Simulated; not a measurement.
Consider YN in the rock salt structure (space group Fm-3m, No. 225).

```
CELL_PARAMETERS angstrom
      0.00000     2.44784     2.44784
      2.44784     0.00000     2.44784
      2.44784     2.44784     0.00000
ATOMIC_POSITIONS crystal
  Y  0.00000 0.00000 0.00000
  N  0.50000 0.50000 0.50000
```

Cartesian axes are those of the cell as printed.

Computed with DFT with r2SCAN, PAW potentials and a 500 eV plane-wave cutoff, scalar-relativistic without spin-orbit coupling.

Strains are applied to the cell and any free atomic positions relax.

One change was made to it. Results:

```csv
quantity,base,after
"valence-band top at Γ (three highest levels, from the VBM)","0.00, 0.00, 0.00 eV","0.00, -0.03, -0.05 eV"
energy relative to the base (free energy F),0 meV/atom,+0.8 meV/atom
band gap,0.58 eV,0.55 eV
```

Which of these changes matches the shifts?
A. tensor shear ε_xy = +1.14 %
B. tensor shear ε_xy = +0.57 %
C. tensor shear ε_xy = +2.00 %
D. tensor shear ε_xy = +1.71 %

B, tensor shear ε_xy = +0.57 %. For comparison, the valence-band top at Γ in the other runs: tensor shear ε_xy = +1.14 % gives 0.00, -0.05, -0.10 eV; tensor shear ε_xy = +1.71 % gives 0.00, -0.09, -0.15 eV; tensor shear ε_xy = +2.00 % gives 0.00, -0.10, -0.18 eV.

Whether these cells are dynamically stable was not tested.
